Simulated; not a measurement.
A calculation on BaAl4 (I4/mmm, No. 139) returned lattice constant a 4.676 Å, lattice parameter c 11.450 Å, equilibrium volume per atom 25.04 Å³/atom.

### Question
Which level of theory produced these numbers?
A. PBE-D4
B. PBE
C. PBEsol
D. BLYP

### Answer
D, BLYP

The others give: PBE-D4 4.512 Å (a), 22.88 Å³/atom; PBE 4.570 Å, 11.328 Å, 23.65 Å³/atom; PBEsol 4.514 Å, 11.243 Å, 22.91 Å³/atom.

Unless a cell is named, each level is at its own relaxed cell (BLYP 25.04, PBE 23.65, PBE-D4 22.88, PBEsol 22.91 Å³/atom).

The program's density-functional and Hartree–Fock values are scalar-relativistic unless marked +SOC, with PAW data made under PBE.
